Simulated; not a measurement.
LaAlO3: point defects

Start from a 10-atom supercell of LaAlO3 (space group R-3c, No. 167; a = 5.413 Å, c = 13.193 Å (hexagonal axes)) at its relaxed geometry.

One neutral defect a cell, atoms relaxed at fixed cell.

Method: PBE, no spin-orbit coupling.

| change | largest displacement of a host atom from its site in the perfect cell | pressure |
|---|---|---|
| perfect supercell | – | 0.0 GPa |
| La vacancy, symmetric start | 0.21 Å | -6.4 GPa |
| O on a La site (antisite) | 0.22 Å | -4.7 GPa |
| La on a Al site (antisite) | (withheld) | (withheld) |
| H interstitial (started 1.62 Å from the nearest host atom) | 0.26 Å | 6.9 GPa |
| Al on a O site (antisite) | 0.70 Å | 30.5 GPa |

Task: Some entries are withheld; estimate them.

Result: 
- La on a Al site (antisite), largest displacement of a host atom from its site in the perfect cell: 0.46 Å
- La on a Al site (antisite), pressure: 58.8 GPa

Other magnetic orders, which the real material may have, were not ruled out. The cell is small, so the values are those of an ordered compound at a high defect concentration; dilute-limit values will differ. A case with no gap was solved on a k-mesh chosen for an insulator, which is coarse for it. Defects with a symmetric start kept the site's symmetry and may sit on a saddle; the others started slightly shaken. Starting moments died away, wholly or in part, for La on a Al site (antisite) and Al on a O site (antisite); another magnetic solution may exist.
